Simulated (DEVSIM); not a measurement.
# InP p-i-n diode

Structure: InP p-i-n diode, at 300 K.

```tsv
layer (left to right)	material	thickness (μm)	Nd (cm⁻³)	Na (cm⁻³)	τn (s)	τp (s)
1	InP	0.140	-	3.3e17	4e-10	4e-10
2	InP	4.50	7.7e12	-	4e-10	4e-10
3	InP	1.60	2.3e17	-	4e-10	4e-10
```

Left contact: ohmic. Right contact: ohmic. Voltage is applied to the left contact. Recombination: SRH at mid-gap, radiative. Mobility is μmin + (μ − μmin)/(1 + (N/Nref)^α).

This is a model device: material constants are rounded textbook-type values typed into the input, and sizes, dopings and lifetimes were drawn at random. Values at 300 K.

```
parameter          InP
-------------  -------
gap (eV)         1.344
affinity (eV)     4.38
permittivity      12.5
Nc (cm⁻³)       5.7e17
Nv (cm⁻³)       1.1e19
μn (cm²/Vs)       5200
μp (cm²/Vs)        170
μn,min             400
μp,min              10
Nref,n            3e17
Nref,p          4.9e17
αn                0.47
αp                0.62
B (cm³/s)      1.2e-10
```

Simulated with DEVSIM: 1D drift-diffusion, Boltzmann statistics, complete ionisation; no tunnelling, impact ionisation, image-force lowering or self-heating.

```json
{
  "potential_step_across_the_device_at_zero_bias": "1.230 V",
  "Dark forward voltage at 1 A/cm²": "0.796 V",
  "Dark forward voltage at 100 A/cm²": "1.147 V"
}
```

Small-signal capacitance in reverse bias (quasi-static):

```tsv
V (V)	C (nF/cm²)
-0.4	2.63
-1	2.57
-2	2.52
-3	2.50
-4	2.49
-6	2.47
-8	2.47
-10	2.46
-13	2.46
-16	2.45
-20	2.45
```

Dark reverse current:

| V (V) | J (A/cm²) |
|---|---|
| -0.40 | -3.3e-7 |
| -1.00 | -5.4e-7 |
| -2.00 | -7.1e-7 |
| -3.00 | -8.1e-7 |
| -4.00 | -8.7e-7 |
| -6.00 | -9.4e-7 |
| -8.00 | -9.8e-7 |
| -10.00 | -1.0e-6 |
| -13.00 | -1.0e-6 |
| -16.00 | -1.1e-6 |
| -20.00 | -1.1e-6 |
